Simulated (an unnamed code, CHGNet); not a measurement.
## L1₀ (CuAu-type) CoPt: properties by level of theory

Reference values: lattice constant a 2.694 Å (measured, temperature not stated, not corrected to a static lattice, P4/mmm two-atom cell, a_fct/√2; as tabulated in Karoui et al. (2013), arXiv:1204.5845); lattice parameter c 3.707 Å (measured, temperature not stated, not corrected to a static lattice; as tabulated in Karoui et al. (2013), arXiv:1204.5845).

```json
[
 {"level (code)": "CHGNet-r²SCAN", "lattice parameter a (Å)": "2.716", "c axis length (Å)": "…"},
 {"level (code)": "LDA (unnamed code)", "lattice parameter a (Å)": "…", "c axis length (Å)": "…"},
 {"level (code)": "PBE-D4 (unnamed code)", "lattice parameter a (Å)": "2.675", "c axis length (Å)": "3.681"},
 {"level (code)": "rVV10 (unnamed code)", "lattice parameter a (Å)": "…", "c axis length (Å)": "3.744"},
 {"level (code)": "r²SCAN-D4 (unnamed code)", "lattice parameter a (Å)": "2.671", "c axis length (Å)": "3.715"},
 {"level (code)": "B3LYP (VWN-RPA form) (unnamed code)", "lattice parameter a (Å)": "2.837", "c axis length (Å)": "3.665"}
]
```

Q: What belongs in the gaps?

A: 
- CHGNet-r²SCAN, c axis length (Å): 3.573
- LDA (unnamed code), lattice parameter a (Å): 2.638
- LDA (unnamed code), c axis length (Å): 3.618
- rVV10 (unnamed code), lattice parameter a (Å): 2.721

Differences from the reference values (errors of the level alone only where the reference is corrected to a static lattice):

| level | lattice constant a (%) | lattice parameter c (%) |
|---|---|---|
| CHGNet-r²SCAN | +0.82 | -3.61 |
| LDA | -2.08 | -2.40 |
| PBE-D4 | -0.71 | -0.70 |
| rVV10 | +1.00 | +1.00 |
| r²SCAN-D4 | -0.85 | +0.22 |
| B3LYP (VWN-RPA form) | +5.31 | -1.13 |

Nearest: lattice constant a, not ranked (reference at room or unstated temperature); lattice parameter c, not ranked (reference at room or unstated temperature).

Machine-learned potentials (CHGNet-r²SCAN) are trained on DFT data: a solid inside that data is no test of them.

The unnamed code's density-functional and Hartree–Fock values are scalar-relativistic unless marked +SOC, with PAW data made under PBE.

Spin-polarised runs: LDA (parallel moments), PBE-D4 (parallel moments), rVV10 (parallel moments), r²SCAN-D4 (parallel moments), B3LYP (VWN-RPA form) (parallel moments).

Differences are worked out from the printed values.

Static lattice: no zero-point or thermal effects.
